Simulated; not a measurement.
A structure of fcc Pd (0 0 1) on cubic SrTiO3 (0 0 1) (film strained to the substrate, started from cuts of the bulks and a machine-learned relaxation; slabs Sr3Ti4O11 and Pd12, which can lie off the formulas) off equilibrium:

```
CELL_PARAMETERS angstrom
      3.93679     0.00000    -0.00749
      0.00000     3.93679     0.00411
     -0.05176    -0.62641    27.96695
ATOMIC_POSITIONS crystal
  Sr 0.00580 0.03971 0.12248
  Ti 0.51001 0.53764 0.05843
  O  0.97646 0.49966 0.05709
  O  0.47690 0.00068 0.05729
  O  0.48445 0.52026 0.12593
  Sr 0.00799 0.04798 0.26739
  Ti 0.50852 0.54692 0.19726
  O  0.98636 0.52998 0.19654
  O  0.48455 0.03158 0.19646
  O  0.48901 0.54718 0.26719
  Sr 0.01468 0.05603 0.41222
  Ti 0.51263 0.54899 0.33742
  O  0.98979 0.56432 0.33790
  O  0.48812 0.06297 0.33787
  O  0.49057 0.57490 0.40844
  Ti 0.52205 0.55744 0.47594
  O  0.98466 0.59322 0.47736
  O  0.48517 0.09423 0.47722
  Pd 0.92146 0.68915 0.66290
  Pd 0.42094 0.18864 0.66291
  Pd 0.42137 0.67608 0.59266
  Pd 0.91948 0.17807 0.59348
  Pd 0.92353 0.71312 0.80441
  Pd 0.42359 0.21332 0.80437
  Pd 0.42220 0.70100 0.73365
  Pd 0.92203 0.20112 0.73354
  Pd 0.92747 0.73592 0.94527
  Pd 0.42890 0.23914 0.94539
  Pd 0.42545 0.72578 0.87514
  Pd 0.92585 0.22487 0.87513
```

Level of theory: PBE (plane waves to 420 eV, PAW). Scalar-relativistic, without spin–orbit coupling; the runs are not spin-polarised. Its k-point mesh 8×8×1, Fermi–Dirac width 0.05 eV.

### Question
What forces act on the atoms (eV/Å, in the order given), and what is the pressure?

### Answer
```json
[
 {"atom": "Sr1", "Fx": "-0.056", "Fy": "-0.068", "Fz": "0.087"},
 {"atom": "Ti2", "Fx": "-0.082", "Fy": "-0.129", "Fz": "0.437"},
 {"atom": "O3", "Fx": "0.019", "Fy": "0.153", "Fz": "-0.290"},
 {"atom": "O4", "Fx": "0.063", "Fy": "0.098", "Fz": "-0.304"},
 {"atom": "O5", "Fx": "0.028", "Fy": "0.006", "Fz": "-0.308"},
 {"atom": "Sr6", "Fx": "-0.004", "Fy": "0.000", "Fz": "-0.002"},
 {"atom": "Ti7", "Fx": "0.090", "Fy": "0.075", "Fz": "0.003"},
 {"atom": "O8", "Fx": "-0.082", "Fy": "0.008", "Fz": "0.046"},
 {"atom": "O9", "Fx": "0.011", "Fy": "-0.054", "Fz": "0.051"},
 {"atom": "O10", "Fx": "0.000", "Fy": "0.004", "Fz": "-0.006"},
 {"atom": "Sr11", "Fx": "-0.076", "Fy": "0.061", "Fz": "-0.055"},
 {"atom": "Ti12", "Fx": "0.092", "Fy": "-0.073", "Fz": "0.046"},
 {"atom": "O13", "Fx": "-0.085", "Fy": "-0.005", "Fz": "-0.069"},
 {"atom": "O14", "Fx": "0.010", "Fy": "0.052", "Fz": "-0.066"},
 {"atom": "O15", "Fx": "0.025", "Fy": "-0.013", "Fz": "0.193"},
 {"atom": "Ti16", "Fx": "-0.121", "Fy": "0.119", "Fz": "-0.343"},
 {"atom": "O17", "Fx": "0.093", "Fy": "-0.078", "Fz": "0.212"},
 {"atom": "O18", "Fx": "0.098", "Fy": "-0.096", "Fz": "0.226"},
 {"atom": "Pd19", "Fx": "-0.019", "Fy": "-0.011", "Fz": "0.046"},
 {"atom": "Pd20", "Fx": "0.012", "Fy": "0.023", "Fz": "0.042"},
 {"atom": "Pd21", "Fx": "-0.020", "Fy": "0.020", "Fz": "-0.030"},
 {"atom": "Pd22", "Fx": "-0.009", "Fy": "0.008", "Fz": "-0.226"},
 {"atom": "Pd23", "Fx": "0.010", "Fy": "0.004", "Fz": "0.004"},
 {"atom": "Pd24", "Fx": "0.000", "Fy": "-0.022", "Fz": "0.023"},
 {"atom": "Pd25", "Fx": "-0.007", "Fy": "0.012", "Fz": "-0.025"},
 {"atom": "Pd26", "Fx": "0.008", "Fy": "-0.004", "Fz": "0.007"},
 {"atom": "Pd27", "Fx": "0.001", "Fy": "-0.037", "Fz": "0.190"},
 {"atom": "Pd28", "Fx": "-0.005", "Fy": "-0.026", "Fz": "0.129"},
 {"atom": "Pd29", "Fx": "0.018", "Fy": "-0.044", "Fz": "-0.011"},
 {"atom": "Pd30", "Fx": "-0.010", "Fy": "0.017", "Fz": "-0.006"}
]
```

Pressure: -1.71 GPa.
